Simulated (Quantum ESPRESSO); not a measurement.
## Input and output of a self-consistent single point for KI (Fm-3m, 2 atoms in the cell) (Quantum ESPRESSO)

Method of the run: PBE, SSSP 1.1.2 efficiency (PBE) pseudopotentials (plane waves; Quantum ESPRESSO).

Input:

```fortran
&CONTROL
    calculation = 'scf',
    prefix = 'pwscf',
    outdir = './work',
    pseudo_dir = './',
    tprnfor = .true.,
    tstress = .true.,
/
&SYSTEM
    ibrav = 0,
    celldm(1) = 9.4983148817,
    nat = 2,
    ntyp = 2,
    ecutwfc = 50,
    ecutrho = 400,
    occupations = 'fixed',
    nbnd = 14,
/
&ELECTRONS
    conv_thr = 1.0d-9,
    mixing_beta = 0.7,
/
ATOMIC_SPECIES
K     39.0983  K.pbe-spn-kjpaw_psl.1.0.0.UPF
I    126.9045  I.pbe-n-kjpaw_psl.0.2.UPF
CELL_PARAMETERS {alat}
   0.0000000000     0.7071067812     0.7071067812
   0.7071067812     0.0000000000     0.7071067812
   0.7071067812     0.7071067812     0.0000000000
ATOMIC_POSITIONS {angstrom}
K     0.0000000000    0.0000000000    0.0000000000
I     3.5541250000    3.5541250000    3.5541250000
K_POINTS {automatic}
7 7 7  0 0 0
```

The program printed (abridged):

```
     file K.pbe-spn-kjpaw_psl.1.0.0.UPF: wavefunction(s)  3S renormalized
     Message from routine setup:
     using ibrav=0 with symmetry is DISCOURAGED, use correct ibrav instead
     G-vector sticks info
     --------------------
     sticks:   dense  smooth     PW     G-vecs:    dense   smooth      PW
     Sum        2491    1237    367                81931    28811    4621

     bravais-lattice index     =            0
     lattice parameter (alat)  =       9.4983  a.u.
     unit-cell volume          =     605.9331 (a.u.)^3
     number of atoms/cell      =            2
     number of atomic types    =            2
     number of electrons       =        16.00
     number of Kohn-Sham states=           14
     kinetic-energy cutoff     =      50.0000  Ry
     charge density cutoff     =     400.0000  Ry
     scf convergence threshold =      1.0E-09
     mixing beta               =       0.7000
     number of iterations used =            8  plain     mixing
     Exchange-correlation= SLA  PW   PBX  PBC
                           (   1   4   3   4   0   0   0)

     crystal axes: (cart. coord. in units of alat)
               a(1) = (   0.000000   0.707107   0.707107 )
               a(2) = (   0.707107   0.000000   0.707107 )
               a(3) = (   0.707107   0.707107   0.000000 )

     reciprocal axes: (cart. coord. in units 2 pi/alat)
               b(1) = ( -0.707107  0.707107  0.707107 )
               b(2) = (  0.707107 -0.707107  0.707107 )
               b(3) = (  0.707107  0.707107 -0.707107 )

     ./K.pbe-spn-kjpaw_psl.1.0.0.UPF
     Pseudo is Projector augmented-wave + core cor, Zval =  9.0
     Shape of augmentation charge: PSQ
     Using radial grid of 1165 points,  6 beta functions with:
     Q(r) pseudized with 0 coefficients

     ./I.pbe-n-kjpaw_psl.0.2.UPF
     Pseudo is Projector augmented-wave + core cor, Zval =  7.0
     Shape of augmentation charge: PSQ
     Using radial grid of 1247 points,  4 beta functions with:
     Q(r) pseudized with 0 coefficients

     atomic species   valence    mass     pseudopotential
     K                 9.00    39.09830     K ( 1.00)
     I                 7.00   126.90450     I ( 1.00)

     48 Sym. Ops., with inversion, found

   Cartesian axes

     site n.     atom                  positions (alat units)
         1        K      tau(   1) = (   0.0000000   0.0000000   0.0000000  )
         2        I      tau(   2) = (   0.7071068   0.7071068   0.7071068  )

     number of k points=    20
                       cart. coord. in units 2pi/alat
        k(    1) = (   0.0000000   0.0000000   0.0000000), wk =   0.0058309
        k(    2) = (   0.1010153   0.1010153  -0.1010153), wk =   0.0466472
        k(    3) = (   0.2020305   0.2020305  -0.2020305), wk =   0.0466472
   [... 17 lines left out ...]

     Dense  grid:    81931 G-vectors     FFT dimensions: (  64,  64,  64)

     Smooth grid:    28811 G-vectors     FFT dimensions: (  45,  45,  45)

     Initial potential from superposition of free atoms

     starting charge      15.9811, renormalised to      16.0000

     Self-consistent Calculation

     iteration #  1     ecut=    50.00 Ry     beta= 0.70
     Davidson diagonalization with overlap
     ethr =  1.00E-02,  avg # of iterations =  7.5

     Threshold (ethr) on eigenvalues was too large:
     Diagonalizing with lowered threshold

     Davidson diagonalization with overlap
     ethr =  1.74E-04,  avg # of iterations =  4.7

     total energy              =    -492.13642425 Ry
     estimated scf accuracy    <       0.02703895 Ry

     iteration #  2     ecut=    50.00 Ry     beta= 0.70
     Davidson diagonalization with overlap
     ethr =  1.69E-04,  avg # of iterations =  2.9

     total energy              =    -492.14301461 Ry
     estimated scf accuracy    <       0.00366582 Ry

     iteration #  3     ecut=    50.00 Ry     beta= 0.70
     Davidson diagonalization with overlap
     ethr =  2.29E-05,  avg # of iterations =  3.5

     total energy              =    -492.14385278 Ry
     estimated scf accuracy    <       0.00014316 Ry

   [... 2 blocks of this kind left out ...]

     iteration #  6     ecut=    50.00 Ry     beta= 0.70
     Davidson diagonalization with overlap
     ethr =  2.23E-09,  avg # of iterations =  2.1

     total energy              =    -492.14388205 Ry
     estimated scf accuracy    <       0.00000005 Ry

     iteration #  7     ecut=    50.00 Ry     beta= 0.70
     Davidson diagonalization with overlap
     ethr =  2.87E-10,  avg # of iterations =  2.4

     End of self-consistent calculation

          k = 0.0000 0.0000 0.0000 (  3695 PWs)   bands (ev):

   -27.3029 -10.7891 -10.7891 -10.7891  -9.2491   1.2266   1.2266   1.2266
     5.1486   7.7016   7.7016   7.7016   8.3984   8.3984

          k = 0.1010 0.1010-0.1010 (  3617 PWs)   bands (ev):

   -27.3025 -10.8164 -10.7895 -10.7895  -9.1992   0.9139   1.1612   1.1612
     5.6216   7.6257   7.9186   7.9186   8.6257   8.6257

   [... 18 blocks of this kind left out ...]

     highest occupied, lowest unoccupied level (ev):     1.2266    5.1486

!    total energy              =    -492.14388206 Ry
     estimated scf accuracy    <          3.1E-10 Ry

     The total energy is the sum of the following terms:
     one-electron contribution =     -27.97987952 Ry
     hartree contribution      =      19.43723799 Ry
     xc contribution           =     -53.06199248 Ry
     ewald contribution        =     -54.59374334 Ry
     one-center paw contrib.   =    -375.94550471 Ry

     convergence has been achieved in   7 iterations

     Forces acting on atoms (cartesian axes, Ry/au):

     atom    1 type  1   force =     0.00000000   -0.00000000   -0.00000000
     atom    2 type  2   force =     0.00000000    0.00000000    0.00000000

     Total force =     0.000000     Total SCF correction =     0.000000

          total   stress  (Ry/bohr**3)                   (kbar)     P=        2.73
   0.00001856   0.00000000   0.00000000            2.73        0.00        0.00
   0.00000000   0.00001856   0.00000000            0.00        2.73        0.00
   0.00000000   0.00000000   0.00001856            0.00        0.00        2.73

   JOB DONE.
```

The run converged in 7 iterations.

The starting cell comes from a database of computed structures (which also holds hypothetical and non-ambient phases and stackings), without a prior relaxation at this level. Its lattice was rescaled by a random factor within 2.5 % of one. Spin-orbit coupling is off.

Cost on one core of a shared machine: roughly 40 s.
